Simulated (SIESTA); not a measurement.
Input and output of a self-consistent single point for ZrO2 (I4mm, 3 atoms in the cell) (SIESTA).

Method: GGA PBE, numerical atomic orbitals TZP, PseudoDojo PBE standard norm-conserving potentials (rewritten from UPF to PSML) in SIESTA.

```
CELL_PARAMETERS angstrom
      0.00000     2.55773     2.55773
      2.55773     0.00000     2.55773
      2.55773     2.55773     0.00000
ATOMIC_POSITIONS crystal
  Zr 0.00977 0.00977 0.99023
  O  0.25000 0.25000 0.25000
  O  0.75000 0.75000 0.75000
```

Reference input (self-consistent single point, DFT, GGA PBE, numerical atomic orbitals TZP, PseudoDojo PBE standard norm-conserving potentials (rewritten from UPF to PSML)): XC.functional = GGA; XC.authors = PBE; potentials = PseudoDojo PBE standard; PAO.BasisSize = TZP; PAO.EnergyShift = 0.005 Ry; MeshCutoff = 300 Ry; kgrid.MonkhorstPack = 4 4 4; OccupationFunction = FD; ElectronicTemperature = 0.01 eV; MaxSCFIterations = 150; SCF.Mixer.Method = Pulay; SCF.Mixer.Weight = 0.25. This run's input differs from it in these lines:

```diff
@@ -34,3 +34,3 @@
 OccupationFunction           FD
-ElectronicTemperature        0.01 eV
+ElectronicTemperature        0.5 eV
```

Output, abridged:

```
        iscf     Eharris(eV)        E_KS(eV)     FreeEng(eV)     dDmax    Ef(eV) dHmax(eV)
   scf:    1    -2256.498881    -2275.576450    -2275.588996  1.715134 -6.552042 10.136732
   scf:    2    -2285.402510    -2281.718413    -2281.810163  0.419463 -5.855729  2.542901
   scf:    3    -2282.051230    -2282.119527    -2282.308366  0.211562 -5.704465  0.513570
   scf:    4    -2282.137333    -2282.147653    -2282.311236  0.027768 -5.801014  0.452548
   scf:    5    -2282.013768    -2282.104174    -2282.310103  0.085126 -5.777265  0.447685
   [... 2 lines left out ...]
   scf:    8    -2282.142521    -2282.142583    -2282.327447  0.000300 -5.772013  0.001814
   scf:    9    -2282.142795    -2282.142689    -2282.327447  0.000144 -5.771953  0.000326
   scf:   10    -2282.142662    -2282.142675    -2282.327447  0.000030 -5.771962  0.000004
   scf:   11    -2282.142674    -2282.142675    -2282.327447  0.000002 -5.771961  0.000009
SCF Convergence by DM+H criterion
max |DM_out - DM_in|         :     0.0000018552
max |H_out - H_in|      (eV) :     0.0000090913
SCF cycle converged after 11 iterations

Using DM_out to compute the final energy and forces

siesta: E_KS(eV) =            -2282.1427

siesta: E_KS - E_eggbox =     -2282.1427

siesta: Atomic forces (eV/Ang):
     1   -0.000092   -0.000092   -0.266350
     2    0.000460    0.000460    0.128607
     3   -0.000366   -0.000366    0.127785
   Tot    0.000002    0.000002   -0.009957
   Max    0.266350
   Res    0.107399    sqrt( Sum f_i^2 / 3N )
   Max    0.266350    constrained

Stress tensor Voigt[x,y,z,yz,xz,xy] (kbar):      -32.18      -32.18      -31.57       -0.11       -0.11       -0.11
(Free)E + p*V (eV/cell)    -2281.6595
Target enthalpy (eV/cell)    -2282.3274

   [... lines left out ...]
siesta: FreeEng =     -2282.327447
   [... lines left out ...]
siesta:    -0.020087   -0.000067   -0.000067
siesta:    -0.000067   -0.020087   -0.000067
siesta:    -0.000067   -0.000067   -0.019705

siesta: Cell volume =         33.465055 Ang**3

siesta: Pressure (static):
siesta:                Solid            Molecule  Units
siesta:           0.00021739          0.00014612  Ry/Bohr**3
siesta:           0.01995980          0.01341645  eV/Ang**3
siesta:          31.97912784         21.49551721  kBar
```

The run converged in 11 iterations. Against the reference run the free energy drops by 11.3 meV/atom, the pressure goes from 2.52 to 3.20 GPa, the largest force goes from 0.255 to 0.266 eV/Å and the gap on the mesh goes from 3.079 to 3.131 eV.

The starting cell has typed, rounded lattice constants, without a prior relaxation at this level. Its lattice was rescaled by up to half a per cent. One atom was moved a little off its site on purpose. Values carry the incompleteness of an atom-centred basis. With a pressure of about 3 GPa the cell is away from its equilibrium volume at this level.
